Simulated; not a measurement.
Band offsets of GaP less AlP at a (110) junction, both in the zinc blende type on the lattice of GaAs, plain interfaces, from a 7/7 superlattice relaxed at PBE. Every level ran on that geometry; hybrids on coarser meshes.

Levels used, each named beside its values: PBE (plane waves to 420 eV, PAW); PBE with spin-orbit coupling (plane waves to 420 eV, PAW); HSE06 (plane waves to 420 eV, PAW); HSE06 with spin-orbit coupling (plane waves to 420 eV, PAW). Geometries and values that name no level are of the first. Values not marked SOC have no spin–orbit coupling; PBE gaps are too small against experiment. Its k-point mesh 6×4×1, Fermi–Dirac width 0.01 eV. HSE06 ran on meshes of its own (5×4×5, 4×3×1, 4×3×5); its edges and gaps are taken over the mesh and over extra points off it, mostly where PBE has its edges.

```csv
level,valence offset (eV),conduction offset (eV),alignment
PBE,+0.38,-0.28,type I
PBE+SOC,+0.38,-0.28,type I
"HSE06 edges, PBE line-up",?,?,–
HSE06,?,?,–
HSE06+SOC,?,?,–
```

Question: Fill in the missing entries.

Answer: 
- HSE06 edges, PBE line-up, valence offset (eV): +0.43
- HSE06 edges, PBE line-up, conduction offset (eV): -0.06
- HSE06, valence offset (eV): +0.42
- HSE06, conduction offset (eV): -0.07
- HSE06+SOC, valence offset (eV): +0.42
- HSE06+SOC, conduction offset (eV): -0.06

Against the last row, PBE's valence offset differs by -0.04 eV and its conduction offset by -0.22 eV (PBE less that row).
